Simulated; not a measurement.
**Convergence test for a (111) slab of ZrN (cut from a parent of space group no. 225; 24 atoms in the cell)**

```yaml
crystal:
  lattice:
    - [6.42427, 0.00000, 0.00000]
    - [3.21213, 5.56358, 0.00000]
    - [0.00000, 0.00000, 16.62290]
  atoms:
    - { symbol: Zr, position: [0.91667, 0.91667, 0.30079] }
    - { symbol: Zr, position: [0.41667, 0.41667, 0.30079] }
    - { symbol: Zr, position: [0.91667, 0.41667, 0.30079] }
    - { symbol: Zr, position: [0.41667, 0.91667, 0.30079] }
    - { symbol: Zr, position: [0.58333, 0.58333, 0.46015] }
    - { symbol: Zr, position: [0.08333, 0.08333, 0.46015] }
    - { symbol: Zr, position: [0.58333, 0.08333, 0.46015] }
    - { symbol: Zr, position: [0.08333, 0.58333, 0.46015] }
    - { symbol: Zr, position: [0.25000, 0.25000, 0.61952] }
    - { symbol: Zr, position: [0.75000, 0.75000, 0.61952] }
    - { symbol: Zr, position: [0.25000, 0.75000, 0.61952] }
    - { symbol: Zr, position: [0.75000, 0.25000, 0.61952] }
    - { symbol: N, position: [0.75000, 0.75000, 0.38047] }
    - { symbol: N, position: [0.25000, 0.25000, 0.38047] }
    - { symbol: N, position: [0.75000, 0.25000, 0.38047] }
    - { symbol: N, position: [0.25000, 0.75000, 0.38047] }
    - { symbol: N, position: [0.41667, 0.41667, 0.53984] }
    - { symbol: N, position: [0.91667, 0.91667, 0.53984] }
    - { symbol: N, position: [0.41667, 0.91667, 0.53984] }
    - { symbol: N, position: [0.91667, 0.41667, 0.53984] }
    - { symbol: N, position: [0.08333, 0.08333, 0.69921] }
    - { symbol: N, position: [0.58333, 0.58333, 0.69921] }
    - { symbol: N, position: [0.08333, 0.58333, 0.69921] }
    - { symbol: N, position: [0.58333, 0.08333, 0.69921] }
```

Method: LDA (PW92), PAW files made with PBE (plane waves).

The starting cell comes from a database of computed structures (which also holds hypothetical and non-ambient phases and stackings), without a prior relaxation at this level. The slab is cut from that crystal, and its faces are unrelaxed. Its lattice was rescaled in the plane by a random factor within 2.5 % of one. Spin polarisation is off, though cut faces can carry moments; the slab shows no gap. The two faces of this cut differ, and no dipole correction was used. In the base run, forces exceed 1 eV/Å.

Held fixed: basis.ecutwfc = 420 eV; kpoints.mp_grid.grid = 3 3 1; hamiltonian.xc = lda; hamiltonian.pseudopotentials = {kind: paw} (the program's default PAW files); scf.occupations.method = fermi_dirac; scf.occupations.width = 0.1 eV.

ΔF is the free energy per atom less that of the last row (28.0).

The series runs over vacuum between outermost atoms (Å) = 3.0; 4.0; 5.0; 6.0; 8.0; 10.0; 12.0; 15.0; 18.0; 22.0; 28.0.

Question: From which setting on does the energy stay within 1 meV/atom of the last one?

Answer: From vacuum between outermost atoms (Å) = 22.0 on; the one before it is off by 1.6 meV/atom. Only the last setting checks this, so the series should go further.

Question: From which setting on does the largest force stay within 0.01 eV/Å of the last one?

Answer: From vacuum between outermost atoms (Å) = 5.0 on; the one before it is off by 0.015 eV/Å. The value it settles on is 6.238 eV/Å at this level of theory and with the other settings as held.

| vacuum between outermost atoms (Å) | ΔF (meV/atom) | largest force (eV/Å) | plane waves | iterations |
|---|---|---|---|---|
| 3.0 | -212.4 | 5.510 | 6717 | 12 |
| 4.0 | -62.8 | 6.253 | 7463 | 14 |
| 5.0 | -28.3 | 6.245 | 8115 | 11 |
| 6.0 | -17.3 | 6.237 | 8827 | 14 |
| 8.0 | -9.4 | 6.235 | 10321 | 14 |
| 10.0 | -6.1 | 6.236 | 11695 | 14 |
| 12.0 | -4.2 | 6.236 | 13047 | 14 |
| 15.0 | -2.6 | 6.237 | 15133 | 15 |
| 18.0 | -1.57 | 6.238 | 17267 | 14 |
| 22.0 | -0.78 | 6.238 | 20039 | 15 |
| 28.0 | 0.00 | 6.238 | 24271 | 15 |

Left out of this page: 1 run of the series outside the window shown, repeating another row's setting, or not comparable.

Keys are those of the program.
